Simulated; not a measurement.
Start from AlAs in the wurtzite structure (space group P6_3mc, No. 186; a = 4.003 Å, c = 6.581 Å; a model cell, its experimental status unchecked). Axes: x lies along a and z along c of the hexagonal cell.

Level of theory: Kohn–Sham DFT with the PBEsol functional, run with PAW and 420 eV plane waves, no spin-orbit coupling.

One thing is altered: the cell is stretched by 1.29 % along x with no lateral relaxation, atoms relaxed at fixed cell.

Problem. Predict the stress tensor and what it implies for the stiffness.

Solution. Stress of the strained cell less that of the base (GPa, compression positive):
```
  -1.61    0.00    0.00
   0.00   -0.63    0.00
   0.00    0.00   -0.45
```

Then −Δσ_ii/ε with ε = 0.0129 gives secant stiffness values (nonlinear terms included at this strain): C11 ≈ 125 GPa, C12 ≈ 49 GPa and C13 ≈ 35 GPa.

No phonon test of stability was made. This is not the structure that AlAs has at room temperature and ambient pressure.
